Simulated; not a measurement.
## GeTe: response to strain

Consider GeTe (space group R3m, No. 160).

```
GeTe
1.0
    2.11331     1.22012     3.63992
   -2.11331     1.22012     3.63992
    0.00000    -2.44024     3.63992
Ge Te
1 1
Cartesian
  0.00000   0.00000   2.55779
  0.00000   0.00000   8.36196
```

Cartesian axes are those of the cell as printed.

Strains are applied to the cell and any free atomic positions relax; under biaxial strain the out-of-plane vector relaxes too.

Method: PBE (plane waves to 420 eV, PAW, without spin-orbit coupling).

Notes on the quantities. band gap: an upper bound: an edge found on the path is not a true extremum; the base alone; energy relative to the base: free energy F.

| case | band gap | volume per atom | energy relative to the base | space group |
|---|---|---|---|---|
| base | 0.62 eV | 28.16 Å³ | 0 meV/atom | R3m (No. 160) |
| biaxial strain +3.49 %, plane normal [001], relaxed out of plane | 0.69 eV | [?] | [?] | R3m (No. 160) |
| isotropic strain −5.25 % | zero | 23.95 Å³ | +95 meV/atom | R3m (No. 160) |
| tensor shear ε_xz = +1.65 % | 0.51 eV | 28.15 Å³ | +2.4 meV/atom | P1 (No. 1) |

### Question
What belongs in the blanks?

### Answer

- biaxial strain +3.49 %, plane normal [001], relaxed out of plane, volume per atom: 29.19 Å³
- biaxial strain +3.49 %, plane normal [001], relaxed out of plane, energy relative to the base: +17 meV/atom

The mesh was chosen for an insulator and is coarse for the gapless case. With Te present, leaving out spin-orbit coupling can change the band edges. Stability against distortions was not tested. All final runs are without spin polarisation. A zero or small gap of GeTe under isotropic strain −5.25 % can be the functional's error rather than a property of the material.

The program is an electronic-structure code.
